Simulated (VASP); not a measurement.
**MgSe: energy against volume**

MgSe (rock salt, Fm-3m, 20.209 Å³/atom and stress up to 0.01 GPa in the relaxed cell, cube axes along x, y and z) under an equal strain ε along all three axes. PBEsol in VASP (plane waves, PAW), 480 eV, 10×10×10 Γ-centred mesh, Gaussian smearing 0.05 eV; ions are relaxed, or left where forces stay under 0.02 eV/Å, within the symmetry of each cell.

Here V stands for volume and E for E less E0.

| volume (Å³/atom) | E less E0 (meV/atom) | pressure (GPa) |
|---|---|---|
| 18.4439 | ? | ? |
| 19.0202 | 16.04 | 4.51 |
| 19.3128 | 8.91 | 3.28 |
| 19.6084 | 3.93 | 2.12 |
| 19.9070 | 0.99 | 1.03 |
| 20.2086 | 0.00 | 0.01 |
| 20.5133 | 0.87 | -0.94 |
| 20.8209 | 3.50 | -1.82 |
| 21.1317 | 7.84 | -2.65 |
| 21.4455 | 13.78 | -3.42 |

Problem. Fit E against V with the third-order Birch-Murnaghan form, a cubic in V^(-2/3), and predict the withheld value at V = 18.4439.

Solution. With u = V^(-2/3) - 0.135, the rows have u = 0.005343, 0.003922, 0.002522, 0.001143, -0.000215, -0.001553, -0.002870, -0.004169, -0.005448. Least squares gives E = 0.029 + 254.4·u + 511570·u² + 295172·u³. Residuals (row less fit): 0.003, -0.004, 0.001, 0.001, 0.002, 0.003, -0.006, 0.002, 0.001; standard error 0.004 (degrees of freedom: 5). Its minimum lies at u = -0.000249, so V0 = (0.134751)^(-3/2) = 20.22. There d²E/du² = 1023000 and d³E/du³ = 1771000, so B0 = (4/9) × 20.22^(-7/3) × 1023000 × 0.160218 = 65.4 GPa (the last factor turns the table's units into GPa), and B0' = 4 + (2/3) × 0.134751 × (1771000)/1023000 = 4.2. B0' rests on the cubic coefficient alone and has a standard error well below 0.1 from these residuals. At the withheld row, u = 0.008251, so E = 0.029 + 254.4 × 0.008251 + 511570 × 0.008251² + 295172 × 0.008251³ = 37.121 meV/atom. The calculation gives 37.11 meV/atom, 0.011 meV/atom below the prediction (0.0 % of the range of E in the table). The row lies outside the fitted rows, so this is an extrapolation. The scatter of the fitted rows lies at the last printed digit.

Other structures, which can take over under pressure, weren't tried. The same form fitted to the pressure column gives B0' = 4.1; series where the two differ by over 0.4 aren't shown. Rows are the converged runs of the series near zero and its far end, less any whose ions stayed unrelaxed beside relaxed ones; series whose fitted rows scatter by over a few per cent of the range, as at a crossing or softening among them, aren't shown in this form.
